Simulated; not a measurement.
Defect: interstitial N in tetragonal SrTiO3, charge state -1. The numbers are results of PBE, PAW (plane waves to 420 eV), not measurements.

The input:

Input:
```yaml
crystal:
  lattice:
    - [11.11059546, 0.0, 0.0]
    - [0.0, 11.11059546, 0.0]
    - [0.0, 0.0, 7.89363243]
  atoms:
    - { symbol: Sr, position: [0.2473737, 0.0012564, 0.2481586] }
    - { symbol: Sr, position: [0.2501888, 0.4979602, 0.2478387] }
    - { symbol: Sr, position: [0.7470119, 0.0131401, 0.2456446] }
    - { symbol: Sr, position: [0.7458143, 0.486011, 0.245735] }
    - { symbol: Sr, position: [0.0007027, 0.2480805, 0.2457711] }
    - { symbol: Sr, position: [0.013168, 0.7465519, 0.2517706] }
    - { symbol: Sr, position: [0.4969942, 0.2503117, 0.2443092] }
    - { symbol: Sr, position: [0.4918876, 0.7494791, 0.2513131] }
    - { symbol: Ti, position: [-0.0028884, -0.0010847, -0.0060765] }
    - { symbol: Ti, position: [-0.0015715, 0.4997839, -0.0039233] }
    - { symbol: Ti, position: [0.4993172, -0.0003419, -0.0051866] }
    - { symbol: Ti, position: [0.4991803, 0.4996321, -0.0067475] }
    - { symbol: Ti, position: [0.248469, 0.2492656, -0.0042388] }
    - { symbol: Ti, position: [0.2488518, 0.7498628, -0.0003948] }
    - { symbol: Ti, position: [0.7489842, 0.2495629, -0.0084162] }
    - { symbol: Ti, position: [0.7472263, 0.7538372, 0.0038911] }
    - { symbol: O, position: [0.2521888, 0.252153, 0.2527805] }
    - { symbol: O, position: [0.2509536, 0.749836, 0.251954] }
    - { symbol: O, position: [0.7504579, 0.2512745, 0.2525987] }
    - { symbol: O, position: [0.802865, 0.7959919, 0.2486485] }
    - { symbol: O, position: [-0.0044153, -0.0026767, 0.2528994] }
    - { symbol: O, position: [0.0036979, 0.5005922, 0.2527506] }
    - { symbol: O, position: [0.4989827, 0.0043477, 0.2525508] }
    - { symbol: O, position: [0.5042631, 0.5056652, 0.2536863] }
    - { symbol: O, position: [0.1172868, 0.3693676, -0.0005371] }
    - { symbol: O, position: [0.1188956, 0.8691097, 0.0037737] }
    - { symbol: O, position: [0.6174208, 0.3673584, 0.0041295] }
    - { symbol: O, position: [0.6168799, 0.8666456, 0.0015257] }
    - { symbol: O, position: [0.1351024, 0.1199893, 0.0105093] }
    - { symbol: O, position: [0.1337815, 0.6189909, 0.0011637] }
    - { symbol: O, position: [0.6339467, 0.1185906, 0.0014937] }
    - { symbol: O, position: [0.6311332, 0.6160705, -0.0118519] }
    - { symbol: O, position: [0.367256, 0.3840994, 0.0100677] }
    - { symbol: O, position: [0.36899, 0.8835273, 0.003191] }
    - { symbol: O, position: [0.8671039, 0.3853225, 0.0029656] }
    - { symbol: O, position: [0.869397, 0.8878774, -0.0247116] }
    - { symbol: O, position: [0.3844421, 0.1339534, -0.0024756] }
    - { symbol: O, position: [0.3838551, 0.6346691, 0.0016704] }
    - { symbol: O, position: [0.8839428, 0.135705, 0.0034443] }
    - { symbol: O, position: [0.8871198, 0.6397198, 0.0126628] }
    - { symbol: Sr, position: [0.0006352, 0.2495292, 0.7442775] }
    - { symbol: Sr, position: [-0.0002985, 0.7494381, 0.7529028] }
    - { symbol: Sr, position: [0.49817, 0.2506282, 0.7435283] }
    - { symbol: Sr, position: [0.4973783, 0.7489274, 0.7522006] }
    - { symbol: Sr, position: [0.2489361, 0.001599, 0.7487824] }
    - { symbol: Sr, position: [0.2494996, 0.4992835, 0.7479081] }
    - { symbol: Sr, position: [0.7486135, 0.0004402, 0.7444563] }
    - { symbol: Sr, position: [0.748609, 0.4986456, 0.7446708] }
    - { symbol: Ti, position: [0.2482025, 0.249284, 0.4948581] }
    - { symbol: Ti, position: [0.249199, 0.7498717, 0.5027283] }
    - { symbol: Ti, position: [0.749191, 0.2497634, 0.4946098] }
    - { symbol: Ti, position: [0.7450655, 0.748447, 0.4999603] }
    - { symbol: Ti, position: [-0.0024193, -0.0028253, 0.497974] }
    - { symbol: Ti, position: [-0.0009158, 0.5000939, 0.4960086] }
    - { symbol: Ti, position: [0.4991011, -0.0006177, 0.4948235] }
    - { symbol: Ti, position: [0.4990506, 0.4998541, 0.4938824] }
    - { symbol: O, position: [0.0123605, 0.0116705, 0.7527033] }
    - { symbol: O, position: [-0.0024154, 0.5040956, 0.7527937] }
    - { symbol: O, position: [0.5042859, -0.0022186, 0.7526741] }
    - { symbol: O, position: [0.4938855, 0.4943981, 0.7534407] }
    - { symbol: O, position: [0.2508218, 0.2523067, 0.7524231] }
    - { symbol: O, position: [0.2506877, 0.7529248, 0.7520587] }
    - { symbol: O, position: [0.7512537, 0.2520208, 0.7521142] }
    - { symbol: O, position: [0.7483473, 0.7492753, 0.7519418] }
    - { symbol: O, position: [0.3691527, 0.1187136, 0.5065599] }
    - { symbol: O, position: [0.3675185, 0.6190513, 0.5028742] }
    - { symbol: O, position: [0.8690177, 0.1204317, 0.5030905] }
    - { symbol: O, position: [0.8660507, 0.6149715, 0.5018943] }
    - { symbol: O, position: [0.3835968, 0.3690113, 0.4970808] }
    - { symbol: O, position: [0.3843514, 0.8683044, 0.5020895] }
    - { symbol: O, position: [0.8825152, 0.3704754, 0.5013752] }
    - { symbol: O, position: [0.8865341, 0.8712954, 0.5292946] }
    - { symbol: O, position: [0.1194882, 0.1352513, 0.4959987] }
    - { symbol: O, position: [0.1184381, 0.6341983, 0.5047356] }
    - { symbol: O, position: [0.6190795, 0.1334737, 0.5025673] }
    - { symbol: O, position: [0.6205027, 0.6367671, 0.5229045] }
    - { symbol: O, position: [0.1332448, 0.3847205, 0.5054331] }
    - { symbol: O, position: [0.1349819, 0.88449, 0.4988323] }
    - { symbol: O, position: [0.633357, 0.3836816, 0.5033337] }
    - { symbol: O, position: [0.6320459, 0.8732075, 0.4914033] }
    - { symbol: N, position: [0.7169318, 0.7118493, 0.256211] }
  symmetry: { detect: false }
basis:
  ecutwfc: 420
  ecutrho_ratio: 4
  xc_grid: 2
kpoints:
  mp_grid: { grid: [1, 1, 1], shift: [0.25, 0.25, 0.25] }
hamiltonian:
  xc: pbe
  dispersion: none
  pseudopotentials: { kind: paw }
total_charge: -1
scf:
  occupations: { method: fermi_dirac, width: 0.01 }
  n_extra_bands: 24
  lower_state_search: "off"
relax:
  f_tol: 0.025
  max_steps: 70
  adjacent_minimum: "off"
  escape_saddle: false
output:
  forces: true
```

What the program printed (shortened: later set-up and iteration lines, positions, band rows cut):

```
Relaxation: its limit of steps is 70 (relax.max_steps)
WARN dft: RAYON_NUM_THREADS=4 ignored (pool sized by the plan → 4); use --threads N
Pseudopotentials: kind: paw
Pseudopotential: Sr, paw, valence charge 10
Pseudopotential: Ti, paw, valence charge 12
Pseudopotential: O, paw, valence charge 6
Pseudopotential: N, paw, valence charge 5
Functional definition: PBE
Crystal: 81 atoms, lattice volume = 974.432 Å³
Basis set: ecut = 420 eV, 19047 PW (Γ), exchange–correlation on 150×150×108 points (8 copies of the dense FFT grid, shifted against one another)
Bands: 347, of which v1, the nominal top of the filled ones, is band 323 counted from 1 (322 counted from 0)
Symmetry: 1 space group operations
k-points: 1
Initial density: superposition of atomic densities (neutral atoms scaled as one to the charged cell's electrons …
Initial wavefunctions: pseudopotential atomic-orbital guess
Eigensolver: davidson
Functional: x = pbe(κ = 0.804, μ = 0.2195149727645171), c = pbe(β = 0.06672455060314922)
SCF iter   1: F=—  HF=-124440.097856 eV  |F-HF|=—  |Δ(HF+E_count)|=         —  Δρ=4.47e-3  dr2=3.93e-1  ethr=1.77e-3  ⟨swp⟩=7.0  Hψ=1634  notcnv=0
all-band conjugate gradients solve this SCF's bands
preconditioner: auto → Resta (q_TF=auto, 2.548 Å⁻¹)
SCF iter   2: F=—  HF=-124440.048233 eV  |F-HF|=—  |Δ(HF+E_count)|=   4.96e-2  Δρ=2.03e-3  dr2=4.76e-2  ethr=6.08e-5  ⟨swp⟩=2.0  Hψ=687  notcnv=0  defer=17
SCF iter   3: F=—  HF=-124440.043072 eV  |F-HF|=—  |Δ(HF+E_count)|=   5.16e-3  Δρ=1.10e-3  dr2=1.56e-2  ethr=7.37e-6  ⟨swp⟩=2.0  Hψ=646  notcnv=0  defer=17
SCF iter   4: F=—  HF=-124440.042227 eV  |F-HF|=—  |Δ(HF+E_count)|=   8.45e-4  Δρ=5.80e-4  dr2=4.69e-3  ethr=2.41e-6  ⟨swp⟩=2.0  Hψ=646  notcnv=0  defer=17
SCF iter   5: F=—  HF=-124440.041601 eV  |F-HF|=—  |Δ(HF+E_count)|=   6.26e-4  Δρ=2.38e-4  dr2=6.53e-4  ethr=7.26e-7  ⟨swp⟩=2.0  Hψ=661  notcnv=0  defer=17
SCF iter   6: F=—  HF=-124440.041577 eV  |F-HF|=—  |Δ(HF+E_count)|=   2.41e-5  Δρ=1.30e-4  dr2=1.86e-4  ethr=1.01e-7  ⟨swp⟩=2.0  Hψ=579  notcnv=0  defer=17
SCF iter   7: F=—  HF=-124440.041574 eV  |F-HF|=—  |Δ(HF+E_count)|=   3.16e-6  Δρ=4.49e-5  dr2=2.41e-5  ethr=2.88e-8  ⟨swp⟩=2.0  Hψ=577  notcnv=0  defer=17
SCF iter   8: F=-124440.041573 eV  HF=-124440.041574 eV  |F-HF|=1.94e-6  |Δ(HF+E_count)|=   8.78e-7  Δρ=2.20e-5  dr2=5.10e-6  ethr=2.42e-9  ⟨swp⟩=4.0  Hψ=1141  notcnv=0
SCF 1 converged in 8 iterations: F = -124440.041573 eV  dr2 = 5.10e-6
relax step   1: F+E_penalty+E_count = -124440.04157253 eV  Δ(F+E_penalty+E_count) = +0.000e0 eV  max|allowed force component| = 2.204e0 eV/Å  Δτ_max = 0.0000 Å  (8 SCF iters, dr2 threshold 1.56e-5 eV, accepted)
density extrapolation: transplant  |δρ|_rms = 4.333e-2 e/Å³  SAD shift = 9.502e-2 e/Å³
SCF 2 converged in 7 iterations: F = -124440.316295 eV  dr2 = 2.00e-5
relax step   2: F+E_penalty+E_count = -124440.31629469 eV  Δ(F+E_penalty+E_count) = -2.747e-1 eV  max|allowed force component| = 1.235e0 eV/Å  Δτ_max = 0.1949 Å  (7 SCF iters, dr2 threshold 1.00e-4 eV, accepted)
density extrapolation: transplant  |δρ|_rms = 4.365e-2 e/Å³  SAD shift = 1.057e-1 e/Å³
SCF 3 converged in 7 iterations: F = -124440.637466 eV  dr2 = 6.31e-5
relax step   3: F+E_penalty+E_count = -124440.63746617 eV  Δ(F+E_penalty+E_count) = -3.212e-1 eV  max|allowed force component| = 1.034e0 eV/Å  Δτ_max = 0.2000 Å  (7 SCF iters, dr2 threshold 9.53e-5 eV, accepted)
density extrapolation: transplant  |δρ|_rms = 4.396e-2 e/Å³  SAD shift = 1.513e-1 e/Å³
SCF 4 converged in 7 iterations: F = -124440.656397 eV  dr2 = 4.85e-5
relax step   4: F+E_penalty+E_count = -124440.65639683 eV  Δ(F+E_penalty+E_count) = -1.893e-2 eV  max|allowed force component| = 7.872e-1 eV/Å  Δτ_max = 0.1667 Å  (7 SCF iters, dr2 threshold 1.00e-4 eV, accepted)
density extrapolation: transplant  |δρ|_rms = 4.381e-2 e/Å³  SAD shift = 1.462e-1 e/Å³
SCF 5 converged in 6 iterations: F = -124440.680650 eV  dr2 = 5.12e-5
relax step   5: F+E_penalty+E_count = -124440.68065038 eV  Δ(F+E_penalty+E_count) = -2.425e-2 eV  max|allowed force component| = 5.161e-1 eV/Å  Δτ_max = 0.2000 Å  (6 SCF iters, dr2 threshold 1.00e-4 eV, accepted)
density extrapolation: transplant  |δρ|_rms = 4.388e-2 e/Å³  SAD shift = 1.045e-1 e/Å³
SCF 6 converged in 7 iterations: F = -124440.755651 eV  dr2 = 2.39e-5
relax step   6: F+E_penalty+E_count = -124440.75565095 eV  Δ(F+E_penalty+E_count) = -7.500e-2 eV  max|allowed force component| = 8.226e-1 eV/Å  Δτ_max = 0.1276 Å  (7 SCF iters, dr2 threshold 1.00e-4 eV, accepted)
density extrapolation: transplant  |δρ|_rms = 4.394e-2 e/Å³  SAD shift = 9.903e-2 e/Å³
SCF 7 converged in 6 iterations: F = -124440.799522 eV  dr2 = 8.85e-5
relax step   7: F+E_penalty+E_count = -124440.79952158 eV  Δ(F+E_penalty+E_count) = -4.387e-2 eV  max|allowed force component| = 2.628e-1 eV/Å  Δτ_max = 0.0986 Å  (6 SCF iters, dr2 threshold 1.00e-4 eV, accepted)
density extrapolation: transplant  |δρ|_rms = 4.387e-2 e/Å³  SAD shift = 5.895e-2 e/Å³
SCF 8 converged in 6 iterations: F = -124440.813799 eV  dr2 = 4.17e-6
relax step   8: F+E_penalty+E_count = -124440.81379891 eV  Δ(F+E_penalty+E_count) = -1.428e-2 eV  max|allowed force component| = 5.192e-2 eV/Å  Δτ_max = 0.0510 Å  (6 SCF iters, dr2 threshold 7.05e-6 eV, accepted)
density extrapolation: transplant  |δρ|_rms = 4.382e-2 e/Å³  SAD shift = 2.420e-2 e/Å³
SCF 9 converged in 9 iterations: F = -124440.815255 eV  dr2 = 2.22e-8
relax step   9: F+E_penalty+E_count = -124440.81525471 eV  Δ(F+E_penalty+E_count) = -1.456e-3 eV  max|allowed force component| = 2.532e-2 eV/Å  Δτ_max = 0.0157 Å  (9 SCF iters, accepted)
density extrapolation: transplant  |δρ|_rms = 4.383e-2 e/Å³  SAD shift = 1.332e-2 e/Å³
SCF 10 converged in 8 iterations: F = -124440.815799 eV  dr2 = 6.78e-8
relax step  10: F+E_penalty+E_count = -124440.81579916 eV  Δ(F+E_penalty+E_count) = -5.445e-4 eV  max|allowed force component| = 1.060e-2 eV/Å  Δτ_max = 0.0085 Å  (8 SCF iters, accepted)
SCF converged after 8 iterations
Free energy (F): -124440.815799 eV
Harris-Foulkes:  -124440.815799 eV  (|F-HF|=5.07e-8)
Internal energy: -124440.815799 eV  (E = F + TS)
E sigma→0 (E₀):  -124440.815799 eV
Fermi energy:    11.375559 eV
--- Per-component energies (eV) ---
  E_band       = -3397.831893
  E_kinetic    = 16904.005921
  E_local      = -38615.882012  (includes V_loc(G=0)·N_el)
  E_nonlocal   = 5622.913794
  E_hartree    = 13490.805371
  E_xc         = -8010.225063
  E_vxc        = -9240.798825  (∫ρ·V_xc dr)
  E_paw        = -67547.664210  (= ΣΔE_a)
  E_vpaw       = -5049.799442  (= ΣTr[D̂ρ^β])
  E_aug_tail   = 0.119175  (compensation charges beyond the density's cutoff)
  E_ewald      = -46284.888775
  E_smearing   = -0.000000  (= −TS)
  E_closure    = -0.000000  (closes the sum)
  E_deformation_potential = -20.261418  (in the stress; not in F)
  Σ components = -124440.815799   (vs F -124440.815799, Δ=0.00e0)
  [band-id]    e_kinetic+e_local+e_nonlocal+2·e_hartree+e_vxc+e_vpaw+e_augmentation_tail = -3397.830648   (vs E_band -3397.831893, Δ=1.25e-3)
--- Forces (eV/Å), atoms counted from 1 ---
  atom   1  Sr     0.00011040     0.00065144    -0.00010301
  atom   2  Sr     0.00275729    -0.00485353    -0.00029570
  atom   3  Sr     0.00053101    -0.00121503    -0.00108704
  atom   4  Sr    -0.00103983    -0.00327428    -0.00030528
  atom   5  Sr     0.00356268     0.00005329    -0.00011798
  atom   6  Sr     0.00463749     0.00178499    -0.00164375
  atom   7  Sr    -0.00164844     0.00055153    -0.00058855
  atom   8  Sr    -0.00346493     0.00257921     0.00034138
  atom   9  Ti     0.01007155     0.00328378     0.00120490
  atom  10  Ti     0.01059963    -0.01018141    -0.00092908
  atom  11  Ti    -0.00795179     0.01012752     0.00163120
  atom  12  Ti    -0.00650174    -0.00926218     0.00184645
  atom  13  Ti     0.00443601    -0.00019574    -0.00169441
  atom  14  Ti     0.00510216     0.00060777    -0.00161160
  atom  15  Ti    -0.00517159    -0.00211855    -0.00267484
  atom  16  Ti    -0.00630238    -0.00192275    -0.00575482
  atom  17  O     -0.00154698    -0.00307380    -0.00047189
  atom  18  O     -0.00124258    -0.00132627    -0.00055887
  atom  19  O      0.00165262    -0.00288564    -0.00019977
  atom  20  O     -0.00457848     0.00152109     0.00219009
  atom  21  O     -0.00150402    -0.00502526     0.00144472
  atom  22  O     -0.00005803     0.00055841    -0.00060052
  atom  23  O      0.00150908    -0.00349141    -0.00091433
  atom  24  O      0.00221736    -0.00269043    -0.00050413
  atom  25  O     -0.00599445     0.00726203     0.00069993
  atom  26  O     -0.00212717     0.00088760     0.00092386
  atom  27  O      0.00250841    -0.00212621     0.00099956
  atom  28  O      0.00742153    -0.00680422     0.00295901
  atom  29  O     -0.00810529    -0.00463184    -0.00112867
  atom  30  O     -0.00492650     0.00112144    -0.00234836
  atom  31  O      0.00158209     0.00319345    -0.00085066
  atom  32  O      0.00480391     0.00902457    -0.00280884
  atom  33  O     -0.00092430     0.00322795    -0.00158838
  atom  34  O     -0.00417839     0.00116570    -0.00131604
  atom  35  O     -0.00132084     0.00326793    -0.00108084
  atom  36  O     -0.00610560    -0.00163300    -0.00160423
  atom  37  O      0.00441034    -0.00297312     0.00195577
  atom  38  O      0.00010228     0.00197543     0.00277624
  atom  39  O      0.00295836     0.00066397     0.00179824
  atom  40  O     -0.00524510     0.00634102     0.00396845
  atom  41  Sr     0.00156483    -0.00186087    -0.00024535
  atom  42  Sr     0.00424981    -0.00010832     0.00358655
  atom  43  Sr    -0.00155965    -0.00001443     0.00012750
  atom  44  Sr    -0.00191109    -0.00146319    -0.00035036
  atom  45  Sr     0.00234888     0.00191733     0.00008111
  atom  46  Sr     0.00140503    -0.00207764    -0.00066452
  atom  47  Sr    -0.00090157     0.00280047    -0.00212016
  atom  48  Sr    -0.00120655     0.00013302     0.00189861
  atom  49  Ti     0.00399942     0.00044323     0.00077530
  atom  50  Ti     0.00676981    -0.00190885     0.00217971
  atom  51  Ti    -0.00410133    -0.00064471     0.00182903
  atom  52  Ti    -0.00681111     0.00258364     0.00650395
  atom  53  Ti     0.01005874     0.00900146    -0.00531736
  atom  54  Ti     0.00810704    -0.00834906    -0.00333006
  atom  55  Ti    -0.00700977     0.00611656    -0.00017175
  atom  56  Ti    -0.00780680    -0.00390539    -0.00149611
  atom  57  O     -0.00104230    -0.00379788     0.00106161
  atom  58  O     -0.00167862     0.00172085     0.00031243
  atom  59  O      0.00057707    -0.00266818     0.00065652
  atom  60  O      0.00393073    -0.00294850     0.00051252
  atom  61  O     -0.00094732    -0.00229131     0.00040103
  atom  62  O     -0.00099776    -0.00182526     0.00017056
  atom  63  O      0.00004544    -0.00222297     0.00071904
  atom  64  O      0.00534153    -0.00275661    -0.00405235
  atom  65  O      0.00401849    -0.00333443     0.00099559
  atom  66  O     -0.00100285     0.00251925     0.00174645
  atom  67  O      0.00226649    -0.00038800     0.00143947
  atom  68  O     -0.00220430     0.00346131    -0.00187057
  atom  69  O      0.00266662     0.00556576    -0.00131073
  atom  70  O     -0.00401676     0.00085265    -0.00170036
  atom  71  O     -0.00207133     0.00378733    -0.00081568
  atom  72  O     -0.00731297    -0.00218844    -0.00139185
  atom  73  O     -0.00817094    -0.00513208    -0.00013764
  atom  74  O     -0.00513270     0.00216193     0.00052284
  atom  75  O      0.00041702     0.00429944    -0.00270561
  atom  76  O      0.00290582     0.00740549    -0.00298099
  atom  77  O     -0.00452985     0.00724860     0.00272350
  atom  78  O     -0.00165092     0.00236089     0.00107431
  atom  79  O      0.00505200    -0.00118514     0.00167852
  atom  80  O      0.00912011    -0.00453418     0.00384573
  atom  81  N      0.00618136     0.00110845     0.00393841
  max |Σ_I F_I| component: 7.71e-5 eV/Å
--- Band table ---
  band table: none
--- Relaxed structure (10 steps of the walk, 10 accepted, 0 SCFs on fresh bases) ---
  F+E_penalty+E_count = -124440.81579916 eV   max|allowed force component| = 1.060e-2 eV/Å
```
